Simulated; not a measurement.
Consider HgTe in the zinc blende structure (space group F-43m, No. 216; a = 6.573 Å). Axes: x, y, z lie along the cube axes.

The values are results of r2SCAN/PAW, no spin-orbit coupling, not measurements.

Strains are applied to the cell and any free atomic positions relax; under biaxial strain the out-of-plane vector relaxes too.

One change was made to it. Results:

| quantity | base | after |
|---|---|---|
| pressure (mean of the normal stresses, compression positive) | 0.0 GPa | 0.3 GPa |
| volume per atom | 35.49 Å³ | 35.27 Å³ |
| band gap | zero | zero |
| energy relative to the base (free energy F) | 0 meV/atom | +0.8 meV/atom |

Question: Name the change that was made.
A. biaxial strain −3.00 %, plane normal [001], relaxed out of plane
B. biaxial strain −1.00 %, plane normal [001], relaxed out of plane
C. biaxial strain −1.50 %, plane normal [001], relaxed out of plane
D. biaxial strain −2.50 %, plane normal [001], relaxed out of plane
E. biaxial strain −0.50 %, plane normal [001], relaxed out of plane

Answer: B, biaxial strain −1.00 %, plane normal [001], relaxed out of plane. For comparison, the volume per atom in the other runs: biaxial strain −0.50 %, plane normal [001], relaxed out of plane gives 35.38 Å³; biaxial strain −1.50 %, plane normal [001], relaxed out of plane gives 35.14 Å³; biaxial strain −2.50 %, plane normal [001], relaxed out of plane gives 34.89 Å³; biaxial strain −3.00 %, plane normal [001], relaxed out of plane gives 34.76 Å³.

With Hg and Te present, leaving out spin-orbit coupling can change the band edges. No phonon test of stability was made. The final runs are not spin-polarised. Unstrained HgTe is a zero-gap semimetal with an inverted band order in experiment too.
